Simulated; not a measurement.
Step 2 of the relaxation of Mg on the Zn site + O vacancy in wurtzite ZnO, charge +1: positions (Å) and forces (eV/Å). The numbers are results of PBE, PAW (plane waves to 420 eV), not measurements. 2×2×2 shifted k-points, spin-polarised from a moment of 1 μB. The relaxation began from the geometry relaxed at the charge before, with small random moves.

```
95
Lattice="9.8385 0.0000 0.0000 0.0000 11.3605 0.0000 0.0000 0.0000 10.5876" Properties=species:S:1:pos:R:3:forces:R:3 pbc="T T T"
Mg    -0.0106     1.7484     5.3187    0.1704   -0.2643    0.2631
Zn     0.0177     3.8590     2.8286   -0.0841   -0.0942   -0.8204
Zn     1.6489     0.9740     2.6542    0.2803   -0.3392   -0.1063
Zn     1.5489     4.6979     5.1977    0.4911    0.4372    0.4475
O      0.0155     1.9447     2.1046   -0.1216    0.5071    0.1252
O      1.6440     0.9597     4.6480   -0.0462    0.0238    0.1408
O      1.6169     4.7539     2.0214   -0.0501   -0.2906    0.3432
Zn     0.0057     1.9255    10.6534   -0.0282   -0.1199   -0.1284
Zn     0.0107     3.7512     7.9686   -0.0083    0.0653   -0.1024
Zn     1.6531     0.9324     7.9753   -0.0175    0.0235   -0.0159
Zn     1.6330     4.7326    10.6032    0.0542    0.0409   -0.1638
O      0.0210     1.8846     7.2823   -0.1529    0.0366   -0.1471
O     -0.0004     3.7884     9.9476    0.0213    0.0118    0.0843
O      1.6250     0.9640     9.9718   -0.0273    0.0490    0.0263
O      1.6295     4.7262     7.2484   -0.2754   -0.2029   -0.4640
Zn     0.0008     7.5904     5.2813    0.0178    0.1205    0.0793
Zn     0.0054     9.4823     2.6353    0.0159    0.0511   -0.0471
Zn     1.6387     6.6524     2.6221    0.0684    0.2141   -0.0992
Zn     1.6610    10.3946     5.2882    0.0051    0.0281   -0.0103
O      0.0024     7.5931     1.9828   -0.0200   -0.0742    0.0153
O     -0.0027     9.4801     4.6442    0.0618   -0.0385    0.0295
O      1.6284     6.6221     4.6285   -0.1712   -0.3741    0.0702
O      1.6452    10.4256     2.0004   -0.0275    0.1363    0.0481
Zn     0.0008     7.5762    10.5574    0.0230    0.0497   -0.0056
Zn    -0.0005     9.4638     7.9280    0.0381    0.0417    0.0639
Zn     1.6379     6.5992     7.9090    0.0031    0.2259    0.1141
Zn     1.6395    10.4179    10.5777    0.0415   -0.0315    0.0571
O      0.0018     7.5760     7.2874    0.0049   -0.1297   -0.0641
O      0.0044     9.4746     9.9354   -0.0234   -0.0569   -0.0256
O      1.6410     6.6152     9.9273   -0.0433   -0.0591   -0.0316
O      1.6436    10.4172     7.2961   -0.0119    0.0010   -0.0666
Zn     3.2986     1.8790     5.3167   -0.0477   -0.0786   -0.0985
Zn     3.2912     3.7857     2.6352    0.0272   -0.0138   -0.0916
Zn     4.9226     0.9484     2.6377   -0.0112   -0.0804   -0.0593
Zn     4.9266     4.7313     5.2784   -0.1433    0.0492    0.0890
O      3.2875     1.8985     1.9922   -0.0364    0.1060    0.0606
O      3.2256     3.7794     4.6515   -0.0429    0.0838   -0.0260
O      4.9213     0.9451     4.6422    0.0255    0.0304    0.0626
O      4.9247     4.7376     1.9895   -0.0392   -0.0419    0.0947
Zn     3.2846     1.9063    10.5734    0.0402   -0.0762   -0.0075
Zn     3.2657     3.7970     7.9075    0.1098   -0.1088    0.1326
Zn     4.9238     0.9418     7.9306    0.0214   -0.0397    0.0784
Zn     4.9179     4.7308    10.5645    0.0177    0.0596   -0.0379
O      3.2809     1.8893     7.3031   -0.0376    0.0497    0.0492
O      3.2712     3.7957     9.9306   -0.0722    0.0604   -0.0371
O      4.9202     0.9507     9.9391    0.0209    0.0321   -0.0127
O      4.9212     4.7245     7.2863    0.0165    0.0047   -0.1190
Zn     3.2817     7.5487     5.2796    0.0620    0.1267    0.0582
Zn     3.2840     9.4707     2.6290   -0.0134    0.0426   -0.0381
Zn     4.9194     6.6395     2.6195    0.0107    0.0045   -0.0325
Zn     4.9203    10.4011     5.2846    0.0403    0.0054   -0.0171
O      3.2846     7.5805     1.9845   -0.0732   -0.0686    0.0090
O      3.2841     9.4479     4.6374   -0.0313   -0.0363    0.0501
O      4.9214     6.6152     4.6324   -0.0102   -0.1075   -0.0104
O      4.9211    10.4145     1.9947    0.0431    0.0428    0.0310
Zn     3.2779     7.5722    10.5566    0.0141    0.0699    0.0270
Zn     3.2839     9.4586     7.9255    0.0138    0.0362    0.0478
Zn     4.9176     6.6237     7.9246    0.0194    0.0170    0.0650
Zn     4.9189    10.4124    10.5750    0.0367    0.0092   -0.0053
O      3.2790     7.5664     7.2852   -0.0547   -0.0779   -0.0660
O      3.2805     9.4734     9.9318   -0.0412   -0.0389   -0.0090
O      4.9213     6.6301     9.9327   -0.0082   -0.0703   -0.0439
O      4.9247    10.4096     7.2866   -0.0071   -0.0098   -0.0212
Zn     6.5464     1.9154     5.2872    0.0136   -0.4073    0.1200
Zn     6.5595     3.7958     2.6357   -0.0746   -0.0710   -0.1034
Zn     8.1968     0.9675     2.6166   -0.1706   -0.2177    0.1980
Zn     8.2963     4.7103     5.2361   -0.5978    0.3561    0.0811
O      6.5582     1.9024     1.9940    0.0367    0.0770    0.0857
O      6.5812     3.7796     4.6512    0.3767    0.2975   -0.0712
O      8.1977     0.9370     4.6705   -0.1071    0.2739   -0.2827
O      8.2257     4.7248     2.0282    0.1866    0.0072    0.3512
Zn     6.5590     1.9028    10.5772   -0.0474   -0.0308   -0.0696
Zn     6.5734     3.7942     7.9187   -0.0752   -0.1060    0.0780
Zn     8.1864     0.9269     7.9530    0.1123    0.1327    0.1192
Zn     8.2109     4.7353    10.6060   -0.0596    0.0032   -0.1106
O      6.5662     1.8903     7.3002    0.0260    0.0744   -0.0571
O      6.5725     3.8009     9.9325    0.0514    0.0141   -0.0221
O      8.2172     0.9628     9.9726    0.0630    0.0899   -0.0639
O      8.2224     4.7041     7.2188    0.2141   -0.0059   -0.0435
Zn     6.5615     7.5462     5.2781   -0.0850    0.1735    0.0855
Zn     6.5640     9.4694     2.6299   -0.0280    0.0582   -0.0394
Zn     8.2037     6.6608     2.6259   -0.0425    0.0122   -0.1459
Zn     8.1822    10.4045     5.2800   -0.0639   -0.1301    0.0693
O      6.5597     7.5797     1.9793    0.0647   -0.0764    0.0723
O      6.5608     9.4464     4.6367   -0.0056   -0.0485    0.0479
O      8.2119     6.6237     4.6296    0.1678   -0.4195    0.0473
O      8.2034    10.4280     1.9981    0.0029    0.0706    0.0500
Zn     6.5638     7.5699    10.5602   -0.0286    0.0840   -0.0219
Zn     6.5624     9.4553     7.9272   -0.0111    0.0446    0.0336
Zn     8.2081     6.6091     7.9158   -0.0151    0.0519    0.0288
Zn     8.2050    10.4215    10.5774   -0.0423   -0.0753   -0.0044
O      6.5647     7.5616     7.2872    0.0497   -0.0835   -0.0808
O      6.5647     9.4696     9.9312    0.0263   -0.0039    0.0210
O      8.2005     6.6133     9.9258    0.0499   -0.0635   -0.0243
O      8.2038    10.4180     7.2955   -0.0247   -0.0537   -0.0790
```

The cell's energy here lies 0.37 eV above the relaxed end, reached after 6 steps.
